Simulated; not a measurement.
Consider GeSe in the GeS type structure (space group Pnma, No. 62; a = 10.520 Å, b = 3.824 Å, c = 4.143 Å; layered, stacked along the Cartesian x axis).

Structures relaxed with DFT with PBEsol-D3(BJ), PAW potentials and a 420 eV plane-wave cutoff, spin-orbit coupling left out.

Base:

Simulated powder pattern, Cu Kα1, λ = 1.54056 Å (kinematic, ideal powder, no thermal factors, no anomalous dispersion; the 10 strongest lines at most, above 2 %, up to 2θ = 90°):

```csv
2θ (°),I/Imax (%),hkl
27.38,12,(201)
31.82,11,(011)
32.97,100,(111)
34.06,45,(400)
41.13,36,(311)
43.66,12,(002)
47.52,20,(020)
54.44,25,(511)
56.50,9.1,(402)
59.75,17,(420)
```

Modification: every lattice vector is stretched by 2.34 %; the atoms relax in the strained cell.

After the change:

Simulated powder pattern, Cu Kα1, λ = 1.54056 Å (kinematic, ideal powder, no thermal factors, no anomalous dispersion; the 10 strongest lines at most, above 2 %, up to 2θ = 90°):

```csv
2θ (°),I/Imax (%),hkl
26.74,15,(201)
31.08,10,(011)
32.19,100,(111)
33.26,45,(400)
40.15,31,(311)
42.61,11,(002)
46.37,20,(020)
53.09,30,(511)
55.10,8.4,(402)
58.25,18,(420)
```

The indices refer to the base's conventional cell; one index is shown for lines that coincide.

No phonon test of stability was made. The program warned that a D3 coordination switch lies within reach, so dispersion energies are less smooth here.
